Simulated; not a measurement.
The slab is cubic HfO2(111), 2x2 cell, 3 O-Hf-O trilayers, lowest trilayer fixed; cell 7.2 x 7.2 Å at 60°; two cation sites carry OH and two anion sites H; 12 atoms held. Calculation: PBE-D3(BJ) (plane waves to 420 eV, PAW). k mesh 2 x 2 x 1. The slab states were run without spin polarisation. No spin-orbit coupling. Slab thickness, cell and mesh are as stated and are not converged limits. Energies are static: no zero-point or thermal part. Each state was relaxed from one prepared geometry.

One BDMAS a cell is brought to cubic HfO2(111) with two OH and two H. Relaxed result near the molecule:

```
atom     x (Å)  y (Å)   z (Å)
------  ------  -----  ------
O(0)     8.907  1.018   8.372
O(1)     6.148  1.086   9.113
O(2)    10.108  4.354   8.807
O(3)     7.334  3.999   8.404
O(36)    7.480  6.399   9.782
H(37)   10.532  0.849  10.241
O(38)    4.900  3.343   9.943
H(39)    5.261  2.973  10.765
H(40)    5.375  0.695   9.636
H(41)   10.749  4.033   9.518
Si(a0)   6.771  1.790  13.230
N(a1)    8.192  2.668  12.824
C(a2)    8.519  3.107  11.482
H(a3)    7.687  2.909  10.797
H(a4)    8.730  4.189  11.447
H(a5)    9.417  2.584  11.094
C(a6)    9.258  2.880  13.785
H(a7)    9.537  3.948  13.836
H(a8)    8.937  2.567  14.788
H(a9)   10.171  2.314  13.519
N(a10)   6.067  2.446  14.661
C(a11)   5.419  1.638  15.675
H(a12)   4.318  1.741  15.655
H(a13)   5.660  0.577  15.525
H(a14)   5.760  1.928  16.686
C(a15)   5.838  3.874  14.798
H(a16)   4.767  4.137  14.716
H(a17)   6.197  4.238  15.777
H(a18)   6.383  4.420  14.016
H(a19)   6.931  0.333  13.558
H(a20)   5.933  1.893  11.986
```

Problem. What is the adsorption energy against the free BDMAS and the slab before, and how much of it is dispersion?

Solution. -0.63 eV (negative: bound); the D3 term gives -0.60 eV of it. Both figures include the interaction between neighbouring BDMAS molecules, which repeat every 7.2 Å, so they are not those of a lone molecule on the surface. Its closest contacts to the rest of the cell: H(a20)...H(39) 1.76 Å, H(a5)...H(37) 2.23 Å, H(a3)...H(39) 2.43 Å.

Here BDMAS is SiH2(NMe2)2. The cubic phase is not the stable one at low temperature (that is monoclinic); the slab is cut from it, its cell and bottom layer are held, and the free layers may rumple.
